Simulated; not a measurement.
Co, three planes-slab (1×1) on fcc Pd, six planes-slab (1×1), started at parallel, shifted by (2/3,1/3) (facing Co atop Pd, held by symmetry; layers strained to one cell; started ferromagnetic); the local minimum reached from a spacing of 2.4 Å, and another start can end elsewhere

Computed with PBE+D3(BJ) (plane waves to 420 eV, PAW). No spin–orbit coupling; the geometry lies near a switch of the D3 term's coordination numbers. Its k-point mesh 18×18×1, Fermi–Dirac width 0.05 eV. A dipole correction is on.

The gap between facing atomic planes comes out as 2.41 Å, the step of the vacuum level across the stack (top less bottom) is -0.73 eV and the in-plane strain of Co, three planes-slab against the same thin slab relaxed alone is +12.0 %. The interaction energy of the frozen layers is -211.4 meV/Å² and the interaction energy without the D3 term at this geometry comes out as -147.1 meV/Å². The work functions of the lower and upper faces is 5.27 and 4.54 eV.

```
CoPd2
1.0
    2.71877     0.00000     0.00000
   -1.35939     2.35452     0.00000
    0.00000     0.00000    35.61200
Pd Co
6 3
Direct
  0.33333   0.66667   0.25045
  0.66667   0.33333   0.31500
  0.00000   0.00000   0.37881
  0.33333   0.66667   0.44259
  0.66667   0.33333   0.50659
  0.00000   0.00000   0.57121
  0.00000   0.00000   0.63897
  0.33333   0.66667   0.69041
  0.00000   0.00000   0.74140
```
Starting moments (μB, in the order of the record's atoms Pd Pd Pd Pd Pd Pd Co Co Co): 0.0 0.0 0.0 0.0 0.0 0.0 1.7 1.7 1.7.
